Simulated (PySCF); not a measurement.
PySCF 2.14.0, unrestricted TPSSH/def2-svp, df: Fe(SH)(fmdH) ([SH][Fe]1[NH]C=[NH]->1), charge 0, multiplicity 5, 9 atoms. The geometry is a generated start, not checked to be a minimum at this level.

```yaml
task: energy
method: tpssh
basis: def2-svp
two_electron_scheme: density fitting
mol.max_memory: 3000 MB
mf.max_cycle: 100
mf.init_guess: minao (default)
mf.DIIS: CDIIS (default)
mf.conv_tol: 1e-09 (default)
mf.grids.level: 3 (default)
basis_functions: 111
grid_points: 120944
```

```xyz
9

Fe     1.2357     0.7199    -0.5552
S      0.2617     1.7814    -2.2542
H     -0.6643     2.4772    -1.5941
C     -0.1831    -0.8848     0.7818
N      0.5323    -1.2894    -0.2434
N     -0.1842     0.4043     1.0384
H     -0.7501    -1.5983     1.4028
H      0.4978    -2.2852    -0.4118
H     -0.7459     0.6749     1.8356
```

Charge 0 and multiplicity 5 are set for this test and not shown to be the ground state.

One run each on 2 threads, 1 BLAS thread. Values of diis_space tried: 3, 5, 8 (default), 12, 20.

Predict the course of the Fock builds along this series.

Fewest Fock builds: 12 with 64. The count rises to 72 at 5. The run ends without SCF convergence in 100 cycles at 3, 20.

| diis_space | Fock builds | end |
|---|---|---|
| 3 | 101 | no convergence |
| 5 | 72 | same solution |
| 8 (default) | 71 | same solution |
| 12 | 64 | same solution |
| 20 | 101 | no convergence |
